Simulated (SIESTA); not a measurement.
```
CELL_PARAMETERS angstrom
      3.99175     0.00000     0.00000
     -1.99588     3.45696     0.00000
      0.00000     0.00000     5.03895
ATOMIC_POSITIONS crystal
  Ni 0.66667 0.33333 0.25992
  Ni 0.33333 0.66667 0.75000
  Ni 0.00000 0.00000 0.00000
  Ni 0.00000 0.00000 0.50000
  Ge 0.66667 0.33333 0.75000
  Ge 0.33333 0.66667 0.25000
```

Computed with GGA PBEsol, numerical atomic orbitals DZP, PseudoDojo PBEsol standard norm-conserving potentials (rewritten from UPF to PSML) in SIESTA 5.4.2.

The set-up and first iterations of a SIESTA log for Ni₂Ge (P3m1, 6 atoms in the cell):

```
reinit: Reading from file input.fdf

reinit: System Name: Ni2Ge
reinit: System Label: Ni2Ge

coor:   Atomic-coordinates input format  =     Cartesian coordinates
coor:                                            (in Bohr units)

siesta: Atomic coordinates (Bohr) and species
siesta:      3.77166   2.17757   2.47505  1        1
siesta:     -0.00000   4.35514   7.14168  1        2
siesta:      0.00000   0.00000   0.00000  1        3
siesta:      0.00000   0.00000   4.76112  1        4
siesta:      3.77166   2.17757   7.14168  2        5
siesta:     -0.00000   4.35514   2.38056  2        6

siesta: System type = bulk

initatomlists: Number of atoms, orbitals, and projectors:      6   112   108

siesta: ******************** Simulation parameters ****************************
redata: Spin configuration                          = none
redata: Time-Reversal Symmetry                      = T
redata: Number of Atomic Species                    =        2
   [... lines left out ...]
diag: Use parallel 2D distribution                  =   F
diag: Parallel block-size                           = 64
diag: Parallel distribution                         =     1 x     1
diag: Used triangular part                          = Lower
diag: Absolute tolerance                            =  0.100E-15
diag: Orthogonalization factor                      =  0.100E-05
diag: Memory factor                                 =  1.0000

superc: Internal auxiliary supercell:     5 x     5 x     5  =     125
superc: Number of atoms, orbitals, and projectors:    750  14000  13500

                        Single-point calculation

superc: Internal auxiliary supercell:     5 x     5 x     5  =     125
superc: Number of atoms, orbitals, and projectors:    750  14000  13500

outcell: Unit cell vectors (Ang):
        3.991749    0.000000    0.000000
       -1.995875    3.456957    0.000000
        0.000000    0.000000    5.038952

outcell: Cell vector modules (Ang)   :    3.991749    3.991750    5.038952
outcell: Cell angles (23,13,12) (deg):     90.0000     90.0000    120.0000
outcell: Cell volume (Ang**3)        :     69.5340
new_DM -- step:     1
Initializing Density Matrix...

Attempting to read DM from file... Failed...
DM filled with atomic data:

InitMesh: MESH = 40 x 40 x 54 = 86400
InitMesh: Mesh cutoff (required, used) =   300.000   317.402 Ry

stepf: Fermi-Dirac step function
        iscf     Eharris(eV)        E_KS(eV)     FreeEng(eV)     dDmax    Ef(eV) dHmax(eV)
   scf:    1   -23024.224460   -23076.009313   -23076.178121  1.976141 -1.388259 17.573923
   scf:    2   -23102.891817   -23091.685573   -23091.820916  0.312891 -2.417668  9.694370
   scf:    3   -23098.803487   -23097.139746   -23097.249347  0.288305 -3.312775  2.876856
   scf:    4   -23097.464358   -23097.375787   -23097.479778  0.037740 -3.434526  2.367348
   scf:    5   -23097.650837   -23097.535703   -23097.643530  0.058627 -3.512029  0.718031
```

The only convergence test switched on is that of the free energy, with a tolerance of 1.0E-12 eV. The tests on the density matrix and the Hamiltonian are off.

Task: Will this run converge, and how will it end?

Result: The run stopped after 150 iterations, as its convergence test was never met. The density matrix, Hamiltonian and energies had settled to all printed digits, but the tolerance of 1.0E-12 eV lies below the rounding of double precision for a total energy this large. The fault is in the threshold, not in the mixing or the material. The log goes on:

```
   [... 141 lines left out ...]
   scf:  147   -23097.551828   -23097.551828   -23097.663060  0.000000 -3.514135  0.000000
   scf:  148   -23097.551828   -23097.551828   -23097.663060  0.000000 -3.514135  0.000000
   scf:  149   -23097.551828   -23097.551828   -23097.663060  0.000000 -3.514135  0.000000
   scf:  150   -23097.551828   -23097.551828   -23097.663060  0.000000 -3.514135  0.000000
SCF_NOT_CONV: SCF did not converge in maximum number of steps (required).
SCF_NOT_CONV: SCF did not converge in maximum number of steps (required).
Geom step, scf iteration, dDmax, dHmax:    0   150      0.000000     0.000000
Geom step, scf iteration, dDmax, dHmax:    0   150      0.000000     0.000000

ABNORMAL_TERMINATION
ABNORMAL_TERMINATION
Stopping Program from Node:    0
Stopping Program from Node:    0
```

The starting cell comes from a database of computed structures (which also holds hypothetical and non-ambient phases and stackings), without a prior relaxation at this level. Its lattice was rescaled by up to half a per cent. One atom was moved a little off its site on purpose. Values carry the incompleteness of an atom-centred basis.

The run was DFT, GGA PBEsol, numerical atomic orbitals DZP, PseudoDojo PBEsol standard norm-conserving potentials (rewritten from UPF to PSML). Main settings of its input:

* **XC.functional**: GGA
* **XC.authors**: PBEsol
* **potentials**: PseudoDojo PBEsol standard
* **PAO.BasisSize**: DZP
* **PAO.EnergyShift**: 0.01 Ry
* **MeshCutoff**: 300 Ry
* **kgrid.MonkhorstPack**: 5 5 3
* **OccupationFunction**: FD
* **ElectronicTemperature**: 100 meV
* **MaxSCFIterations**: 150
* **SCF.DM.Converge**: false
* **SCF.H.Converge**: false
* **SCF.FreeE.Converge**: true
* **SCF.FreeE.Tolerance**: 1.0E-12 eV
* **SCF.Mixer.Method**: Broyden
* **SCF.Mixer.Weight**: 0.1
